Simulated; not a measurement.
Surface: Si(100) 2x1 dimer surface, one row of 4 dimers, 5 layers, bottom layer H-capped and fixed, every top atom capped by H; cell 7.7 x 15.3 Å; two neighbouring H replaced by OH; about 5 Å thick over the host's atoms, 24 atoms held; the lower dihydride is canted and the layers over it are shifted sideways by a few tenths of an Å, alike in all states. These are PBE-D3(BJ) (plane waves to 420 eV, PAW) values and carry that method's errors. Sampling: 2x1x1 k points. The slab states were run without spin polarisation. Results hold for this slab, coverage and mesh. No zero-point or entropy terms are included. Each state was relaxed from one prepared geometry.

End state of this step: the surface fragment of TMG exchanges a second ligand with a neighbouring O-H group. Atoms near the product:

| atom | x (Å) | y (Å) | z (Å) |
|---|---|---|---|
| H(30) | 1.144 | 4.455 | 9.003 |
| H(31) | -3.062 | 4.455 | 9.002 |
| O(62) | -2.568 | 8.331 | 9.068 |
| O(64) | 0.658 | 8.331 | 9.069 |
| H(65) | -0.046 | 6.363 | 10.676 |
| Ga(a0) | -0.957 | 8.808 | 9.763 |
| C(a5) | -0.949 | 9.858 | 11.401 |
| H(a6) | -1.901 | 9.737 | 11.927 |
| H(a7) | -0.114 | 9.542 | 12.036 |
| H(a8) | -0.814 | 10.915 | 11.137 |
| C(a9) | -0.913 | 5.871 | 11.136 |
| H(a10) | -0.642 | 5.536 | 12.143 |
| H(a11) | -1.772 | 6.552 | 11.203 |
| H(a12) | -1.199 | 5.014 | 10.517 |

What energy does it take to move CH4 into the gas, one a cell, with the surface relaxed behind it, and what are its closest contacts before it leaves?

0.18 eV. Its closest contacts to the rest of the cell: H(a12)...H(31) 2.47 Å, H(65)...O(64) 2.64 Å, H(65)...Ga(a0) 2.76 Å.

Here TMG is trimethylgallium.
